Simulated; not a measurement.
**bcc W (0 0 1) on polar orthorhombic HfO2 (1 0 0), one added O atom per cell at each interface (film strained to the substrate, started from cuts of the bulks and a machine-learned relaxation; slabs Hf20O48 and W30O2, which can lie off the formulas)**

A periodic stack without vacuum, bcc W (0 0 1) on polar orthorhombic HfO2 (1 0 0), one added O atom per cell at each interface, against five W atoms in each film layer (film strained to the substrate, started from cuts of the bulks and a machine-learned relaxation; slabs Hf20O48 and W30O2, which can lie off the formulas): substrate slab Hf20O48, film W30O2, surface cells [[-1, 1], [-1, -1]] and [[-2, 1], [-1, -2]], film strained by +0.7 and +1.3 %, outermost planes O/O and W/W as cut, which need not be the usual terminations and can put a slab off its formula.

The start was prepared with a machine-learned potential, and the result is one local minimum, with the in-plane cell held and forces under 0.04 eV/Å; the film can end far from its bulk form.

These are PBE (plane waves to 420 eV, PAW) values and carry that method's errors. Spin–orbit coupling is left out; the runs are not spin-polarised. Its k-point mesh 4×4×1, Fermi–Dirac width 0.05 eV.

* **interface area**: 51.7 Å²
* **period**: 24.66 Å
* **heights between the nearest atoms of the two slabs at the two interfaces**: 1.06 and 0.90 Å
* **Hf–W contacts across the interfaces within 1.22 times the sum of covalent radii**: 23, mean 3.70 Å
* **O–W contacts across the interfaces within 1.22 times the sum of covalent radii**: 23, mean 2.08 Å

```xyz
100
Lattice="7.1914 -0.0005 0.0564 -0.0452 7.1912 0.0674 0.7524 1.4237 24.6821" Properties=species:S:1:pos:R:3 pbc="T T T"
Hf     1.9727     7.2855     1.9798
Hf     5.3772     3.7049     1.9324
Hf     3.6767     5.5042     4.3035
Hf     7.2457     1.8604     4.2035
Hf     5.4822     7.1046     1.6110
Hf     1.8771     3.6063     1.7025
Hf     3.5567     1.7451     4.5919
Hf     7.1275     5.3588     4.6165
O      0.6337     7.0967     3.8091
O      4.1165     3.4800     3.6350
O      2.4895     5.3427     2.5214
O      5.9924     1.7206     2.4916
O      5.7529     0.9802    -0.2735
O      1.9309     4.7381    -0.0390
O      3.6961     3.0778     0.8782
O      0.2675     6.8222     1.2059
O      3.4963     7.3923     0.6018
O      6.5287     3.3198     0.1594
O      1.4903     2.1403     0.0948
O      5.1547     5.2849     0.5623
O      1.9680     1.9400     2.9449
O      5.5513     5.5517     3.1031
O      3.7496     7.3489     3.3353
O      0.1647     3.7809     3.0620
Hf     1.8179     7.2332     7.2699
Hf     5.4451     3.6615     7.2418
Hf     3.6268     5.4133     9.5760
Hf     7.2429     1.8565     9.4896
Hf     5.3102     7.1211     6.9625
Hf     1.7214     3.5449     6.8398
Hf     3.4763     1.7292     9.8916
Hf     7.1221     5.2982     9.9311
O      0.5493     7.0479     9.0097
O      4.2074     3.4148     9.0248
O      2.3978     5.2443     7.8135
O      5.9783     1.6435     7.8430
O      5.5585     1.2027     5.1693
O      1.9301     4.7832     5.1306
O      3.7386     2.9951     6.3481
O      0.1158     6.5501     6.3876
O      3.4463     7.0608     5.9361
O      7.0405     3.4544     5.8286
O      1.6796     1.6821     5.6131
O      5.2543     5.2640     5.6876
O      1.9200     1.9205     8.2800
O      5.4866     5.4932     8.3120
O      3.7117     7.3162     8.5843
O      7.3356     3.7281     8.4507
Hf     1.8561     7.3903    12.5096
Hf     5.5177     2.8827    12.3459
Hf     5.3202     6.8724    12.2449
Hf     1.5778     3.5589    12.2374
O      0.7598     6.7105    14.1250
O      4.4686     3.2147    14.1310
O      2.2840     4.9238    13.5472
O      6.3177     1.2384    13.2099
O      5.4917     1.3100    10.6759
O      1.9234     4.7359    10.4993
O      3.5775     2.8981    11.6678
O      7.3580     6.4539    11.6878
O      3.3903     6.9546    11.1696
O      7.0352     3.3676    10.9836
O      1.5952     1.6110    10.9337
O      5.2598     5.2449    10.9241
O      1.7884     1.9859    13.6912
O      5.3397     5.7704    14.0159
O      3.6943     7.4909    13.6536
O      6.9252     3.9342    13.4067
W      5.1233     1.8398    16.9850
W      6.5708     6.1795    17.0959
W      2.2372     7.5955    17.0019
W      3.6896     4.7363    16.9813
W      0.8327     3.2896    16.9589
W      4.3978     6.9442    15.4309
W      5.9419     4.3972    15.2126
W      1.5551     5.3262    15.3451
W      3.0723     2.6031    15.3127
W      7.3823     0.8573    15.3071
W      5.1181     1.8216    20.1097
W      6.5471     6.1362    20.2187
W      2.2119     7.5745    20.1610
W      3.6777     4.6946    20.1383
W      0.7884     3.2451    20.1031
W      4.3809     6.8856    18.6094
W      5.8261     4.0066    18.5763
W      1.5310     5.4204    18.5577
W      2.9636     2.5510    18.5219
W      7.2712     8.2994    18.6425
W      4.9007     1.9316    23.3172
W      6.4792     5.8660    23.4529
W      2.3802     7.3823    23.2298
W      3.6727     4.5307    23.4963
W      0.8182     3.3875    23.3585
W      4.4242     6.8419    21.7389
W      5.7711     3.9530    21.6843
W      1.5307     5.3583    21.6587
W      2.9153     2.5262    21.6794
W      7.2285     8.2873    21.7280
O      6.5690     2.5938    15.6323
O      7.6027     7.5110    23.5677
```
